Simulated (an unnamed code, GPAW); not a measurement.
An unnamed-code input for a self-consistent single point of V₃Sn (Pm-3n, 8 atoms in the cell) (DFT, LDA (PW92), plane waves, PAW files made with PBE):

Unnamed-code input:
```yaml
# V3Sn
crystal:
  lattice:
    - [4.816607, 0.000000, 0.000000]
    - [0.000000, 4.816607, 0.000000]
    - [0.000000, 0.000000, 4.816607]
  atoms:
    - { symbol: V, position_ang: [2.408304, 1.204152, 0.000000] }
    - { symbol: V, position_ang: [2.408304, 3.612455, 0.000000] }
    - { symbol: V, position_ang: [1.204152, 0.000000, 2.408304] }
    - { symbol: V, position_ang: [3.612455, 0.000000, 2.408304] }
    - { symbol: V, position_ang: [0.000000, 2.408304, 1.204152] }
    - { symbol: V, position_ang: [0.000000, 2.408304, 3.612455] }
    - { symbol: Sn, position_ang: [2.408304, 2.408304, 2.408304] }
    - { symbol: Sn, position_ang: [0.000000, 0.000000, 0.000000] }
basis:
  ecutwfc: 420.0
kpoints:
  mp_grid: { grid: [5, 5, 5] }
hamiltonian:
  xc: lda
  pseudopotentials: { paw: { folder: ./paw }, kind: paw }
scf:
  occupations: { method: fermi_dirac, width: 0.1 }
output:
  forces: true
  eigenvalues: true
  stress: true
```

### Question
Give the GPAW input for the same structure, mesh, smearing and functional.

### Answer
One input that does it (others would too):

```python
from ase import Atoms
from ase.units import GPa
from gpaw import GPAW, PW, FermiDirac

atoms = Atoms(['V', 'V', 'V', 'V', 'V', 'V', 'Sn', 'Sn'],
              cell=[[4.816607, 0.000000, 0.000000],
                    [0.000000, 4.816607, 0.000000],
                    [0.000000, 0.000000, 4.816607]],
              scaled_positions=[[0.500000, 0.250000, 0.000000],
                                [0.500000, 0.750000, 0.000000],
                                [0.250000, 0.000000, 0.500000],
                                [0.750000, 0.000000, 0.500000],
                                [0.000000, 0.500000, 0.250000],
                                [0.000000, 0.500000, 0.750000],
                                [0.500000, 0.500000, 0.500000],
                                [0.000000, 0.000000, 0.000000]],
              pbc=True)

calc = GPAW(mode=PW(850),
            xc='LDA',
            kpts=(5, 5, 5),
            occupations=FermiDirac(0.1),
            nbands=-12,
            convergence={'density': 1e-05},
            symmetry={'symmorphic': False, 'tolerance': 0.0005},
            maxiter=120)

atoms.calc = calc

energy = atoms.get_potential_energy()
print('Energy (eV):', round(energy, 6))
forces = atoms.get_forces()
print('Forces (eV/Ang):')
print(forces.round(5))
stress = atoms.get_stress()
print('Stress (GPa, Voigt):', (stress / GPa).round(4))
```

Basis, cutoffs, solver keys and any potentials are the target program's own. This input uses DFT LDA (Perdew-Wang 92), plane waves, GPAW PAW datasets LDA (gpaw-data 1.0.1). LDA parametrisations can differ slightly between programs. Both were run: pressure 4.41 GPa in the unnamed code and 4.77 in GPAW. The unnamed code's pressure is the one without its finite-basis correction.

On the unnamed code: the starting cell comes from a database of computed structures (which also holds hypothetical and non-ambient phases and stackings), without a prior relaxation at this level. Its lattice was rescaled by a random factor within 2.5 % of one. Spin polarisation is off. With a pressure of about 5 GPa the cell is away from its equilibrium volume at this level.

On GPAW: the starting cell comes from a database of computed structures (which also holds hypothetical and non-ambient phases and stackings), without a prior relaxation at this level. Its lattice was rescaled by a random factor within 2.5 % of one. Spin polarisation is off. With a pressure of about 5 GPa the cell is away from its equilibrium volume at this level.
